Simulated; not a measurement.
Consider the following.

End structure of the (010) surface of C54 TiSi2 in its 1x1 cell (cut with top plane Ti, bottom plane Ti), outermost plane spacing 0.72 Å in the ideal cut (one of several cuts of this face), with 1 Ti a cell over the bulk's ratio:

```
CELL_PARAMETERS angstrom
      4.80702     0.00000     0.00000
      2.40351     4.28050     0.00000
      0.00000     0.00000    26.50000
ATOMIC_POSITIONS crystal
  Ti 0.00000 0.50000 0.31323
  Si 0.50000 0.00000 0.32746
  Si 0.50000 0.50000 0.35535
  Ti 0.00000 0.00000 0.38080
  Si 0.00000 0.50000 0.41264
  Si 0.50000 0.00000 0.43285
  Ti 0.50000 0.50000 0.45960
  Si 0.00000 0.00000 0.48755
  Si 0.00000 0.50000 0.51245
  Ti 0.50000 0.00000 0.54040
  Si 0.50000 0.50000 0.56715
  Si 0.00000 0.00000 0.58736
  Ti 0.00000 0.50000 0.61920
  Si 0.50000 0.00000 0.64465
  Si 0.50000 0.50000 0.67254
  Ti 0.00000 0.00000 0.68677
```

Set-up: 16 atoms, Si10Ti6, 10.3 Å thick at the start (thin: gaps and levels are the slab's own); mesh 9x9x1; 0.1 eV smearing; dipole correction on; all atoms relaxed; symmetry of the start imposed; no spin, no spin-orbit, no U.

**Question.** What work function of the top face does PBE give?

**Answer.** 3.13 eV
